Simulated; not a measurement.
```yaml
crystal:
  lattice:
    - [6.98534, -0.01938, -0.00055]
    - [-3.50945, 6.03979, 0.00055]
    - [-0.00089, 0.00051, 11.34040]
  atoms:
    - { symbol: Zn, position: [0.19504, 0.34598, 0.97950] }
    - { symbol: Zn, position: [0.15402, 0.30496, 0.47950] }
    - { symbol: Zn, position: [0.19091, 0.84699, 0.00179] }
    - { symbol: Zn, position: [0.18564, 0.86769, 0.52351] }
    - { symbol: Zn, position: [0.63231, 0.31436, 0.02351] }
    - { symbol: Zn, position: [0.65301, 0.30909, 0.50179] }
    - { symbol: Zn, position: [0.63867, 0.82072, 0.01179] }
    - { symbol: Zn, position: [0.67928, 0.86133, 0.51179] }
    - { symbol: Zn, position: [0.34267, 0.14447, 0.26186] }
    - { symbol: Zn, position: [0.35553, 0.15733, 0.76186] }
    - { symbol: Zn, position: [0.34409, 0.69506, 0.23536] }
    - { symbol: Zn, position: [0.35068, 0.69545, 0.75653] }
    - { symbol: Zn, position: [0.80455, 0.14932, 0.25653] }
    - { symbol: Zn, position: [0.80494, 0.15591, 0.73536] }
    - { symbol: Zn, position: [0.83810, 0.67151, 0.23009] }
    - { symbol: Zn, position: [0.82849, 0.66190, 0.73009] }
    - { symbol: S, position: [0.16786, 0.32480, 0.18580] }
    - { symbol: S, position: [0.17520, 0.33214, 0.68580] }
    - { symbol: O, position: [0.17397, 0.84035, 0.18048] }
    - { symbol: O, position: [0.17577, 0.84080, 0.69898] }
    - { symbol: O, position: [0.65920, 0.32423, 0.19898] }
    - { symbol: O, position: [0.65965, 0.32603, 0.68048] }
    - { symbol: O, position: [0.66519, 0.83437, 0.18776] }
    - { symbol: O, position: [0.66563, 0.83481, 0.68776] }
    - { symbol: O, position: [0.33673, 0.16129, 0.43970] }
    - { symbol: O, position: [0.33871, 0.16327, 0.93970] }
    - { symbol: S, position: [0.33326, 0.67798, 0.43614] }
    - { symbol: O, position: [0.33579, 0.67419, 0.93743] }
    - { symbol: O, position: [0.82581, 0.16421, 0.43743] }
    - { symbol: S, position: [0.82202, 0.16674, 0.93614] }
    - { symbol: S, position: [0.83997, 0.67269, 0.43729] }
    - { symbol: S, position: [0.82731, 0.66003, 0.93729] }
```

The mixing enthalpy is taken against the end members in the wurtzite type (which need not be the stable form of ZnS), relaxed in the same cell and mesh.

All values below come from PBE (plane waves to 420 eV, PAW). No spin–orbit coupling; PBE gaps are too small against experiment. Its k-point mesh 4×4×2, Fermi–Dirac width 0.01 eV.

Problem. Give the composition and order of this alloy cell, and its volume, bond lengths, mixing enthalpy and gap.

Solution. A 32-atom cell of Zn(O,S) started in the wurtzite structure, site fractions O 0.625, S 0.375, short-range order -0.24 in the first shell of the mixed sites (0 is random, a negative value favours unlike neighbours), space group Cc at the end.
volume per atom: 14.93 Å³
O–Zn bonds: 2.042 Å on average, from 1.997 to 2.124 (40)
S–Zn bonds: 2.306 Å on average, from 2.257 to 2.350 (24)
mixing enthalpy per site of the mixed sublattice: 159 meV
departure of the mean lattice parameter from Vegard's line: under 0.15 %, inside the noise of the relaxations
PBE gap over the mesh and listed points off it: 0.55 eV
gap bowing from this cell (PBE): 3.0 eV
